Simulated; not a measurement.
Antifluorite Li₂Se was calculated with LC-ωPBE (plane waves, PAW).

Settings: plane-wave cutoff 460 eV, 8×8×8 k mesh, Fermi–Dirac smearing 0.01 eV, scalar-relativistic PAW data made under PBE.

Cell (relaxed at this level):

```cif
data_Li8Se4
_chemical_formula_sum 'Li8 Se4'
_space_group_name_H-M_alt 'Fm-3m'
_space_group_IT_number 225
_space_group_name_Hall '-F 4 2 3'
_cell_length_a 5.93192
_cell_length_b 5.93192
_cell_length_c 5.93192
_cell_angle_alpha 90.000
_cell_angle_beta 90.000
_cell_angle_gamma 90.000
loop_
_atom_site_label
_atom_site_type_symbol
_atom_site_symmetry_multiplicity
_atom_site_Wyckoff_symbol
_atom_site_fract_x
_atom_site_fract_y
_atom_site_fract_z
_atom_site_occupancy
Li1 Li 8 c 0.25000 0.25000 0.25000 1
Se1 Se 4 a 0.00000 0.00000 0.00000 1
```
(The calculation used a cell of 3 atoms; values per cell refer to that cell.)

**Question.** Estimate the bulk modulus B0, band gap, smallest direct gap on the k points sampled and pressure derivative B′ of the bulk modulus that the calculation returns.

**Answer.** 
- bulk modulus B0: 38.5 GPa
- band gap: 8.24 eV (on the SCF k mesh) (indirect)
- smallest direct gap on the k points sampled: 9.15 eV
- pressure derivative B′ of the bulk modulus: 3.8

Spin–orbit coupling is not included.

Computed values are for the static lattice.

The result took roughly 30 core-minutes.

The program is a first-principles code.
